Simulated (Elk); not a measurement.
A self-consistent single point of Au (Fm-3m, 1 atom in the cell) with Elk.

Method of the run: PBEsol, all-electron FP-LAPW, Elk's shipped species files, APW+lo basis with extra local orbitals run with Elk.

The change in words: lattice scaled by 0.98; ngridk: 8 8 8 → 22 22 22. Reference geometry:
```
Au
1.0
    0.00000     2.03388     2.03388
    2.03388     0.00000     2.03388
    2.03388     2.03388     0.00000
Au
1
Cartesian
  0.00000   0.00000   0.00000
```

Reference input (self-consistent single point, DFT, PBEsol, all-electron FP-LAPW, Elk's shipped species files, APW+lo basis with extra local orbitals): xctype = 22; rgkmax = 7.5; stype = 3; swidth = 0.00367493 Ha; ngridk = 8 8 8; gmaxvr = 14 1/bohr; nxlo = 2; lorbcnd = true; rmtscf = 0.91; lmaxi = 3. This run's input differs from it in these lines:

```diff
@@ -31,5 +31,5 @@
 avec
-    0.0000000000    3.8434761704    3.8434761704
-    3.8434761704    0.0000000000    3.8434761704
-    3.8434761704    3.8434761704    0.0000000000
+    0.0000000000    3.7666058911    3.7666058911
+    3.7666058911    0.0000000000    3.7666058911
+    3.7666058911    3.7666058911    0.0000000000
 
@@ -42,3 +42,3 @@
 ngridk
-  8 8 8
+  22 22 22
```

Output, abridged:

```
│ Self-consistent loop started │
│ Loop number : 1 │
 total energy                :     -19040.0463347
│ Loop number : 2 │
 total energy                :     -19040.3883344
RMS change in Kohn-Sham potential (target) :   0.1797205175     (  0.1000000000E-05)
Absolute change in total energy (target)   :   0.3419996877     (  0.1000000000E-03)
│ Loop number : 3 │
 total energy                :     -19041.2667725
RMS change in Kohn-Sham potential (target) :   0.1622909555     (  0.1000000000E-05)
Absolute change in total energy (target)   :   0.9639380238     (  0.1000000000E-03)
│ Loop number : 4 │
   [... lines left out ...]
Absolute change in total energy (target)   :   0.8143838168E-03 (  0.1000000000E-03)
│ Loop number : 13 │
 total energy                :     -19042.7184437
RMS change in Kohn-Sham potential (target) :   0.4436157011E-06 (  0.1000000000E-05)
Absolute change in total energy (target)   :   0.1315495501E-03 (  0.1000000000E-03)
│ Loop number : 14 │
 total energy                :     -19042.7184612
RMS change in Kohn-Sham potential (target) :   0.1796771075E-06 (  0.1000000000E-05)
Absolute change in total energy (target)   :   0.1537516800E-04 (  0.1000000000E-03)
Convergence targets achieved

│ Loop number : 15 │

Energies :
 Fermi                       :     0.390375260055
 total energy                :     -19042.7184681

Density of states at Fermi energy :    7.146459123
 (states/Hartree/unit cell)

Estimated indirect band gap :   0.1565265361E-03
 from k-point    237 to k-point    289
Estimated direct band gap   :   0.6628714172E-01
 at k-point    130

Charges :
 core                        :    48.00000000
 valence                     :    31.00000000
 interstitial                :    1.303173752
 muffin-tins (core leakage)
  species :    1 (Au)
   atom    1                 :    77.69682625     (  0.3874035415E-03)
 total in muffin-tins        :    77.69682625
 total calculated charge     :    78.99473666
 total charge                :    79.00000000
 error                       :   0.5263341642E-02

│ Self-consistent loop stopped │
```

The run converged in 15 iterations. The count includes the last loop, which Elk runs after its targets are met. Against the reference run the free energy goes up by 3.1 meV/atom. This mixes the compression with the change from a coarse k-mesh to a dense one, which can shift a metal's energy by as much, so it isn't the energy cost of the compression.

The starting cell has typed, rounded lattice constants, without a prior relaxation at this level. Its lattice was rescaled by up to half a per cent. For this run, on top of that: lattice scaled by 0.98. Spin-orbit coupling is off. Values depend on the basis (sphere radii, cutoffs, local orbitals), which need not be converged. The log's line on a gap gives a spacing of levels on this mesh, which the program prints for metals too.
